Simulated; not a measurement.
Relaxation of the outer planes of a thin six-plane (0001) slab cut from trigonal Te, in its 1x1 cell, outermost plane spacing 1.99 Å in the ideal cut.

Method: PBE with D3(BJ) dispersion (plane waves to 420 eV, PAW).

Set-up: 6 atoms, 9.9 Å thick at the start (thin: the whole slab leaves the chain structure of trigonal Te and regroups into two three-plane layers with a wider gap between them, so the spacings are this slab's own, not those of a thick crystal's surface); mesh 10x10x1; 0.1 eV smearing; dipole correction on; all atoms relaxed; start symmetry kept, larger cells not searched; no spin, no spin-orbit, no U.

```json
[
 {"plane": "1", "atoms": "Te", "bulk spacing to the next (Å)": "1.990", "relaxed spacing (Å)": "1.777", "change (%)": "-10.7", "rumpling (Å)": "0.00"},
 {"plane": "2", "atoms": "Te", "bulk spacing to the next (Å)": "1.990", "relaxed spacing (Å)": "1.785", "change (%)": "-10.3", "rumpling (Å)": "0.00"}
]
```
